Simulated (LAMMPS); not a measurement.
Quenches with several potentials: a melt of Al (fcc), cooled from 1400 K to 300 K at 1e+14 K/s, at zero pressure.

Interatomic potentials used:
- EAM-type AlCu.adp: classical MD, pair style adp, file AlCu.adp (LAMMPS); Apostol and Mishin, Phys Rev B 83, 054116 (2011)
- EAM-type AlCu.eam.alloy: classical MD, pair style eam/alloy, file AlCu.eam.alloy (LAMMPS); Cai and Ye, Phys Rev B, 54, 8398-8410 (1996)
- EAM-type AlFe_mm.eam.fs: classical MD, pair style eam/fs, file AlFe_mm.eam.fs (LAMMPS); Mendelev, Srolovitz, Ackland and Han, J Mater Res 20, 208-218 (2005)
- EAM-type Al_jnp.eam: classical MD, pair style eam, file Al_jnp.eam (LAMMPS); Jacobsen, Norskov and Puska, Phys Rev B, 35, 7423 (1987)
- EAM-type Al_mm.eam.fs: classical MD, pair style eam/fs, file Al_mm.eam.fs (LAMMPS)
- EAM-type Al_zhou.eam.alloy: classical MD, pair style eam/alloy, file Al_zhou.eam.alloy (LAMMPS); Zhou et al, Acta Mater, 49, 4005 (2001)
- EAM-type NiAlH_jea.eam.alloy: classical MD, pair style eam/alloy, file NiAlH_jea.eam.alloy (LAMMPS); Moody and Baskes, Modell Sim Mater Sci Eng, 3, 289-307 (1995)
- MEAM AlSiMgCuFe.meam: classical MD, pair style meam, file AlSiMgCuFe.meam (LAMMPS); Jelinek, Groh, Horstemeyer, Houze, Kim, Wagner, Moitra and Baskes, Phys Rev B, 85, 245102 (2012)
- MEAM MoCoNiVFeAlCr_2nn.meam: classical MD, pair style meam, file MoCoNiVFeAlCr_2nn.meam (LAMMPS); Wang, J., Kwon, H., Kim, H.S. et al. A neural network model for high entropy alloy design. npj Comput Mater 9, 60 (2023).
- MEAM library.meam-Al: classical MD, pair style meam, file library.meam (library.meam-Al) (LAMMPS); Baskes, Phys Rev B, 46, 2727-2742 (1992)
- bond-order AlCu.bop.table: classical MD, pair style bop, file AlCu.bop.table (LAMMPS); Zhou, Ward, and Foster, Phys. Chem. Chem. Phys., under consideration

```tsv
potential	state	density	coordination number	most common Al-Al-Al angle	energy above the crystal	rough cost (ms per atom and simulated ps)
bond-order AlCu.bop.table	glass	2.64 g/cm³ (one sample)	11.1 (counted to 3.46 Å)	at the 3° bin centred on 55.5°, after smoothing over three bins (mean of all 97°)	0.047 eV/atom	30 to 100
EAM-type AlCu.adp	glass	2.56 g/cm³ (one sample)	12.8 (counted to 3.78 Å)	at the 3° bin centred on 58.5°, after smoothing over three bins (mean of all 96°)	0.067 eV/atom	1 to 3
EAM-type AlCu.eam.alloy	partly crystallised	2.55 g/cm³ (one sample)	13.0 (counted to 3.78 Å)	at the 3° bin centred on 58.5°, after smoothing over three bins (mean of all 96°)	-	1 to 3
EAM-type AlFe_mm.eam.fs	glass	2.52 g/cm³ (one sample)	12.8 (counted to 3.78 Å)	at the 3° bin centred on 58.5°, after smoothing over three bins (mean of all 96°)	0.077 eV/atom	1 to 3
EAM-type Al_jnp.eam	glass	2.71 g/cm³ (one sample)	13.0 (counted to 3.70 Å)	at the 3° bin centred on 58.5°, after smoothing over three bins (mean of all 96°)	0.061 eV/atom	0.3 to 1
EAM-type Al_mm.eam.fs	glass	2.54 g/cm³ (one sample)	12.7 (counted to 3.70 Å)	at the 3° bin centred on 58.5°, after smoothing over three bins (mean of all 96°)	0.084 eV/atom	1 to 3
EAM-type Al_zhou.eam.alloy	glass	2.48 g/cm³ (one sample)	12.9 (counted to 3.78 Å)	at the 3° bin centred on 58.5°, after smoothing over three bins (mean of all 96°)	0.054 eV/atom	3 to 10
EAM-type NiAlH_jea.eam.alloy	liquid	2.39 g/cm³ (one sample)	11.5 (counted to 3.70 Å)	at the 3° bin centred on 55.5°, after smoothing over three bins (mean of all 97°)	-	0.3 to 1
MEAM AlSiMgCuFe.meam	glass	2.43 g/cm³ (one sample)	9.4 (counted to 3.42 Å)	at the 3° bin centred on 58.5°, after smoothing over three bins (mean of all 98°)	0.034 eV/atom	3 to 10
MEAM MoCoNiVFeAlCr_2nn.meam	glass	2.56 g/cm³ (one sample)	11.2 (counted to 3.50 Å)	at the 3° bin centred on 58.5°, after smoothing over three bins (mean of all 97°)	0.083 eV/atom	10 to 30
MEAM library.meam-Al	glass	2.71 g/cm³ (one sample)	9.3 (counted to 3.22 Å)	at the 3° bin centred on 61.5°, after smoothing over three bins (mean of all 98°)	-0.013 eV/atom	3 to 10
```

Costs are rough: whole-run CPU time with set-up and analysis, from shared machines, in bands a factor of about three wide.

Caution (row EAM-type AlCu.eam.alloy): the cell keeps the atom count and shape of the starting crystal, which eases freezing.

Caution: the potential EAM-type AlFe_mm.eam.fs is made for dilute Fe in Al.

Caution: the potential EAM-type NiAlH_jea.eam.alloy is made for Ni, Ni3Al and hydrogen in them.

Caution: the potential MEAM library.meam-Al is a first-neighbour MEAM set with a 4 Å cutoff, used here without a parameter file and away from the static properties it was fitted to.
